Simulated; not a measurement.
LaAlO3 under load (five-atom cubic perovskite cell, strained to space group Cmmm, without the octahedral tilts of the rhombohedral room-temperature phase), PBEsol with spin-orbit coupling, rigid bands. Condition of this run: uniaxial stress along [110] of 2 GPa (compression positive) (the target of the relaxation). Band gap 3.39 eV, N_c = 1.15e19 cm⁻³ and N_v = 2.75e20 cm⁻³ at 300 K, conductivity masses along x (a = (3.76, -0.01, 0.00) Å; b = (-0.01, 3.76, 0.00) Å; c = (0.00, 0.00, 3.78) Å) of 0.605 mₑ (electrons) and 1.21 mₑ (holes). Take k_BT = 0.02585 eV.

Q: A film of it is 5 nm thick, with its normal along the direction named. Estimate the confinement energies in an infinite well.

A: ħ²π²/(2m t²) = 0.376 eV·nm²/(m/mₑ × t²) gives 24.9 meV for electrons and 12.4 meV for holes, so the gap would widen to about 3.43 eV. Finite barriers and nonparabolic bands lower this, and with several valleys or bands the heaviest mass along the normal sets the lowest level, not this average.

Q: Find the intrinsic carrier density and the intrinsic Fermi level.

A: n_i = √(N_c N_v) exp(−E_g/2k_BT) = 5.62e19 × exp(−65.57) = 1.9e-9 cm⁻³. The level lies (k_BT/2) ln(N_v/N_c) = 41 meV from mid-gap (positive towards the conduction band). Each 0.1 eV added to the gap lowers n_i by a factor of 6.9.

Q: What thermal injection velocity √(2k_BT/πm) limits a ballistic channel along the direction named?

A: 6.92e6 cm/s for electrons and 4.89e6 cm/s for holes, a ratio of √(m_h/m_e) = 1.41, for dilute carriers.

Rigid bands with the computed gap, which PBEsol puts too low, so the real n_i is far smaller; masses take one relaxation time for all states.
